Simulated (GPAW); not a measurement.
GPAW 25.7.0, DFT, PBE, plane waves, PAW datasets of gpaw-data 1.0.1: wurtzite AlN, atoms displaced, 4 atoms. Basis and mesh were picked for this test and aren't claimed converged.

```json
{
 "cell": "3.11, 3.11, 4.98 Å; 90, 90, 120°",
 "distance_to_the_nearest_atom": "1.87 to 1.88 Å",
 "task": "scf",
 "mode.name": "pw",
 "mode.ecut": "500 eV",
 "xc": "PBE",
 "k mesh": "8×8×4",
 "kpts.gamma": "true",
 "occupations.name": "fermi-dirac",
 "occupations.width": "0.001 eV",
 "convergence.density (electrons an electron)": "1e-05",
 "maxiter": "150",
 "parallel.kpt": "1",
 "parallel.band": "2",
 "parallel.domain": "4",
 "parallel.sl_auto": "false",
 "parallel.augment_grids": "true",
 "eigensolver.name": "dav (default)",
 "eigensolver.niter": "2 (default)",
 "mixer.backend": "pulay (default)",
 "mixer.method": "separate (default)",
 "mixer.beta": "0.05 (default)",
 "mixer.nmaxold": "5 (default)",
 "mixer.weight": "50 (default)",
 "convergence.eigenstates (eV² an electron)": "4e-08 (default)",
 "convergence.energy (eV an electron)": "0.0005 (default)",
 "k-points after symmetry": "132",
 "bands": "14",
 "electrons": "16",
 "plane_waves": "1087",
 "coarse_grid": "18*18*27",
 "symmetry_operations": "1"
}
```

Hardware: AMD EPYC (Zen 5), 96 cores on 1 socket, no SMT, 12 L3 cache groups; 94 cores' worth of CPU time may be used.

Run on 8 ranks, it takes 9.8 s from launch to exit:

```bash
OMP_NUM_THREADS=1 mpirun -np 8 gpaw python run.py
```

From its output:

```
cores: 8
OMP_NUM_THREADS: 1
Symmetries present (total): 1
132 k-points in the irreducible part of the Brillouin zone
Wave functions: Plane wave expansion
  Cutoff energy: 500.000 eV
  Number of coefficients (min, max): 1050, 1087
  ScaLapack parameters: grid=1x1, blocksize=None
   Davidson(niter=2)
  Coarse grid: 18*18*27 grid
  Fine grid: 36*36*54 grid
  Method: separate
  Backend: pulay
  Linear mixing parameter: 0.05
  old densities: 5
  Damping of long wavelength oscillations: 50
  Calculator: 11.82 MiB
Total number of cores used: 8
Domain decomposition: 1 x 2 x 2
                      2 x 2 x 2 (xc only)
Parallelization over states: 2
Number of atoms: 4
Number of atomic orbitals: 16
Number of bands in calculation: 14
Number of valence electrons: 16
...
Timing:                              incl.     excl.
-----------------------------------------------------------
Forces:                              0.029     0.029   0.3%
Hamiltonian:                         0.011     0.000   0.0%
 Atomic:                             0.000     0.000   0.0%
  XC Correction:                     0.000     0.000   0.0%
 Calculate atomic Hamiltonians:      0.000     0.000   0.0%
 Communicate:                        0.009     0.009   0.1%
 Initialize Hamiltonian:             0.000     0.000   0.0%
 Poisson:                            0.000     0.000   0.0%
 XC 3D grid:                         0.002     0.002   0.0%
LCAO initialization:                 0.601     0.011   0.1%
 LCAO eigensolver:                   0.065     0.001   0.0%
  Calculate projections:             0.000     0.000   0.0%
  DenseAtomicCorrection:             0.001     0.001   0.0%
  Distribute overlap matrix:         0.005     0.005   0.1%
  Orbital Layouts:                   0.013     0.013   0.2%
  Potential matrix:                  0.033     0.033   0.4%
  Sum over cells:                    0.012     0.012   0.1%
 LCAO to grid:                       0.329     0.329   3.8%
 Set positions (LCAO WFS):           0.195     0.086   1.0%
  Basic WFS set positions:           0.000     0.000   0.0%
  Basis functions set positions:     0.000     0.000   0.0%
  P tci:                             0.003     0.003   0.0%
  ST tci:                            0.102     0.102   1.2%
  mktci:                             0.005     0.005   0.1%
PWDescriptor:                        0.098     0.098   1.1%
SCF-cycle:                           7.415     0.048   0.6%
 Davidson:                           6.704     1.183  13.7%
  Apply H:                           1.423     1.388  16.0%
   HMM T:                            0.035     0.035   0.4%
  Subspace diag:                     1.133     0.056   0.6%
   calc_h_matrix:                    0.808     0.084   1.0%
    Apply H:                         0.724     0.705   8.1%
     HMM T:                          0.018     0.018   0.2%
   diagonalize:                      0.213     0.213   2.5%
   rotate_psi:                       0.057     0.057   0.7%
  calc. matrices:                    2.205     0.792   9.1%
   Apply H:                          1.413     1.380  15.9%
    HMM T:                           0.033     0.033   0.4%
  diagonalize:                       0.550     0.550   6.3%
  rotate_psi:                        0.211     0.211   2.4%
 Density:                            0.425     0.000   0.0%
  Atomic density matrices:           0.028     0.028   0.3%
  Mix:                               0.023     0.023   0.3%
  Multipole moments:                 0.001     0.001   0.0%
  Pseudo density:                    0.372     0.372   4.3%
   Symmetrize density:               0.000     0.000   0.0%
 Hamiltonian:                        0.214     0.003   0.0%
  Atomic:                            0.001     0.001   0.0%
   XC Correction:                    0.000     0.000   0.0%
  Calculate atomic Hamiltonians:     0.006     0.006   0.1%
  Communicate:                       0.167     0.167   1.9%
  Poisson:                           0.001     0.001   0.0%
  XC 3D grid:                        0.036     0.036   0.4%
 Orthonormalize:                     0.024     0.003   0.0%
  calc_s_matrix:                     0.004     0.004   0.1%
  inverse-cholesky:                  0.007     0.007   0.1%
  projections:                       0.007     0.007   0.1%
  rotate_psi_s:                      0.003     0.003   0.0%
Set symmetry:                        0.002     0.002   0.0%
Other:                               0.506     0.506   5.8%
-----------------------------------------------------------
Total:                                         8.661 100.0%
```

Each time is the median wall time of two to five repeats, run one at a time on the otherwise empty machine; start-up is included. Processes are pinned to neighbouring cores unless said otherwise. The build: conda-forge: Open MPI, OpenMP, OpenBLAS, FFTW, ScaLAPACK, ELPA; another build can shift the numbers. Scratch files lie in a memory file system.

### Question
Read the timing block: which change would cut the largest part, on the same cores and with the result kept within 1.0 meV/atom in energy, 10 meV/Å in forces (largest component)?

### Answer
The largest part is the band solver (Davidson, Orthonormalize), 69 % of the time from launch to exit. Inside it, applying H to the orbitals takes 3.6 s of 6.7 s. One change that relieves it (others may too): going from parallel.kpt = 1, parallel.band = 2, parallel.domain = 4 to parallel.kpt = 8, parallel.band = 1, parallel.domain = 1, the fastest of the measured ones that keep the result: 9.8 s to 5.4 s (1.8× as fast). The largest move is in the band solver (Davidson, Orthonormalize): 6.7 s to 2.4 s. What the program resolved moves too: domains from 1 x 2 x 2 to 1 x 1 x 1. These two results differ by: energy under 0.001 meV/atom, forces (largest component) under 0.001 meV/Å. Others tried: parallel.kpt = 4, parallel.band = 1, parallel.domain = 2 (6.0 s); parallel.kpt = 4, parallel.band = 2, parallel.domain = 1 (6.5 s); parallel.kpt = 2, parallel.band = 1, parallel.domain = 4 (7.1 s); parallel.kpt = 2, parallel.band = 4, parallel.domain = 1 (8.9 s); parallel.kpt = 1, parallel.band = 8, parallel.domain = 1 (13 s).
